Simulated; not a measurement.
Run on InCl (Cm, 4 atoms in the cell): relaxation of the atoms.

Method of the run: LDA (PW92), default PAW files made with PBE (plane waves).

The change in words: one atom moved by 0.15 angstrom; relax: default → atoms; relax.f_tol: default → 0.2 eV/Å. Reference geometry:
```
InCl
1.0
    2.17425    -6.13817     0.00000
    2.17425     6.13817     0.00000
    0.00000     0.00000     4.45587
In Cl
2 2
Direct
  0.39030   0.60970   0.75000
  0.60970   0.39030   0.25000
  0.84043   0.15957   0.25000
  0.15957   0.84043   0.75000
```

Reference input (self-consistent single point, DFT, LDA (PW92), plane waves, default PAW files made with PBE): basis.ecutwfc = 420 eV; kpoints.mp_grid.grid = 6 6 6; hamiltonian.xc = lda; hamiltonian.pseudopotentials = {kind: paw} (the program's default PAW files); scf.occupations.method = fixed. This run's input differs from it in these lines:

```diff
@@ -7,3 +7,3 @@
   atoms:
-    - { symbol: In, position: [0.39030000, 0.60970000, 0.75000000] }
+    - { symbol: In, position: [0.39030000, 0.60970000, 0.78366300] }
     - { symbol: In, position: [0.60970000, 0.39030000, 0.25000000] }
@@ -20,2 +20,4 @@
   occupations: { method: fixed }
+relax:
+  f_tol: 0.2
 output:
```

The program printed (abridged):

```
   [... SCF lines of the steps left out ...]
relax step   1: F+E_penalty+E_count = -13005.35966365 eV  Δ(F+E_penalty+E_count) = +0.000e0 eV  max|allowed force component| = 1.951e-1 eV/Å  Δτ_max = 0.0000 Å  (6 SCF iters, dr2 threshold 1.00e-4 eV, accepted)
relax step   2: F+E_penalty+E_count = -13005.35966368 eV  Δ(F+E_penalty+E_count) = -2.213e-8 eV  max|allowed force component| = 1.951e-1 eV/Å  Δτ_max = 0.0000 Å  (2 SCF iters, accepted)
relax step   3: F+E_penalty+E_count = -13005.37307768 eV  Δ(F+E_penalty+E_count) = -1.341e-2 eV  max|allowed force component| = 3.661e-2 eV/Å  Δτ_max = 0.0661 Å  (6 SCF iters, accepted)
the relaxation is at rest under the 2 symmetry operations that the run kept from its start: a minimum is not shown …
Free energy (F): -13005.373078 eV
Internal energy: -13005.373078 eV  (E = F + TS)
E sigma→0 (E₀):  -13005.373078 eV
Fermi energy:    4.703088 eV
--- Forces (eV/Å), atoms counted from 1 ---
  atom   1  In     0.00000000     0.02668151    -0.02363836
  atom   2  In    -0.00000000    -0.02482647     0.01648941
  atom   3  Cl     0.00000000     0.03475488     0.01335698
  atom   4  Cl    -0.00000000    -0.03660621    -0.00621734
--- Stress (GPa, compression-positive) ---
       -2.462709      -0.000000      -0.000000
       -0.000000      -2.275599      -0.022367
   [... lines left out ...]
  atoms:
    - { symbol: In, position: [0.38545220284089404, 0.614547797159106, 0.7779074215816967] }
    - { symbol: In, position: [0.6146785187655682, 0.3853214812344318, 0.2556603844919985] }
    - { symbol: Cl, position: [0.8433848152153056, 0.15661518478469433, 0.24416746924564792] }
    - { symbol: Cl, position: [0.1564844631782321, 0.8435155368217679, 0.755927724680657] }
```

The run met its force threshold, but 0.2 eV/Å is loose: the moved In atom stopped at z = 0.778, against 0.784 at the start and 0.750 in the reference geometry, with forces left on the atoms. The results below belong to this partly relaxed structure, not to a minimum.  The full log also holds: “iter 5 did not close the SCF: its close was put off for the readings that it lacked (scf_convergence_deferred on its scf_iter line)”.

Summary of the result:
- Free energy E − TS (on the zero of these files): -13005.3731 eV
- Top of the valence band (on the code's own zero): 4.70 eV
- Gap on the k-point mesh: 1.22 eV
- Pressure: -2.46 GPa
- Largest force (vector length): 0.037 eV/Å
- Relaxation steps: 3

The starting cell comes from a database of computed structures (which also holds hypothetical and non-ambient phases and stackings), without a prior relaxation at this level. Its lattice was rescaled by up to half a per cent. For this run, on top of that: one atom moved by 0.15 angstrom. The program's pressure includes its estimate of the finite-basis (Pulay) stress.

Cost on one core of a shared machine: roughly 40 s.

Keys are those of the program.
